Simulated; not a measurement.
A structure of Mg(Al,Ga)2O4 alloy cell AlGaMgO4 (spinel start) off equilibrium:

```yaml
crystal:
  lattice:
    - [0.00000, -4.15571, -4.15571]
    - [0.00000, -4.15571, 4.15571]
    - [-8.31538, 0.00000, 0.00000]
  atoms:
    - { symbol: Mg, position: [0.00000, 0.50000, 0.74193] }
    - { symbol: Mg, position: [0.50000, 0.00000, 0.25807] }
    - { symbol: Mg, position: [0.50000, 0.50000, 0.00000] }
    - { symbol: Mg, position: [0.00000, 0.00000, 0.50000] }
    - { symbol: Al, position: [0.74844, 0.50000, 0.37908] }
    - { symbol: Ga, position: [0.25145, 0.00000, 0.87076] }
    - { symbol: Ga, position: [0.00000, 0.25145, 0.12924] }
    - { symbol: Al, position: [0.50000, 0.74844, 0.62092] }
    - { symbol: Ga, position: [0.00000, 0.74855, 0.12924] }
    - { symbol: Al, position: [0.50000, 0.25156, 0.62092] }
    - { symbol: Al, position: [0.25156, 0.50000, 0.37908] }
    - { symbol: Ga, position: [0.74855, 0.00000, 0.87076] }
    - { symbol: O, position: [0.76628, 0.50000, 0.14633] }
    - { symbol: O, position: [0.28263, 0.00000, 0.62903] }
    - { symbol: O, position: [0.27969, 0.50000, 0.60958] }
    - { symbol: O, position: [0.76899, 0.00000, 0.11542] }
    - { symbol: O, position: [0.50000, 0.23372, 0.85367] }
    - { symbol: O, position: [0.00000, 0.71737, 0.37097] }
    - { symbol: O, position: [0.00000, 0.23101, 0.88458] }
    - { symbol: O, position: [0.50000, 0.72031, 0.39042] }
    - { symbol: O, position: [0.23372, 0.50000, 0.14633] }
    - { symbol: O, position: [0.71737, 0.00000, 0.62903] }
    - { symbol: O, position: [0.72031, 0.50000, 0.60958] }
    - { symbol: O, position: [0.23101, 0.00000, 0.11542] }
    - { symbol: O, position: [0.50000, 0.76628, 0.85367] }
    - { symbol: O, position: [0.00000, 0.28263, 0.37097] }
    - { symbol: O, position: [0.00000, 0.76899, 0.88458] }
    - { symbol: O, position: [0.50000, 0.27969, 0.39042] }
```

Method: PBE (plane waves to 420 eV, PAW). Spin–orbit coupling is left out. Its k-point mesh 4×4×3, Fermi–Dirac width 0.01 eV.

Question: What forces act on the atoms (eV/Å, in the order given), and what is the pressure?

Answer: 
```csv
atom,Fx,Fy,Fz
Mg1,-0.014,0.000,0.000
Mg2,0.014,0.000,0.000
Mg3,0.000,0.000,0.000
Mg4,0.000,0.000,0.000
Al5,0.034,-0.021,-0.021
Ga6,-0.086,0.056,0.056
Ga7,0.086,0.056,-0.056
Al8,-0.034,-0.021,0.021
Ga9,0.086,-0.056,0.056
Al10,-0.034,0.021,-0.021
Al11,0.034,0.021,0.021
Ga12,-0.086,-0.056,-0.056
O13,0.026,-0.025,-0.025
O14,0.044,0.066,0.066
O15,-0.038,0.030,0.030
O16,0.033,-0.044,-0.044
O17,-0.026,0.025,-0.025
O18,-0.044,-0.066,0.066
O19,-0.033,0.044,-0.044
O20,0.038,-0.030,0.030
O21,0.026,0.025,0.025
O22,0.044,-0.066,-0.066
O23,-0.038,-0.030,-0.030
O24,0.033,0.044,0.044
O25,-0.026,-0.025,0.025
O26,-0.044,0.066,-0.066
O27,-0.033,-0.044,0.044
O28,0.038,0.030,-0.030
```

Pressure: -0.11 GPa.
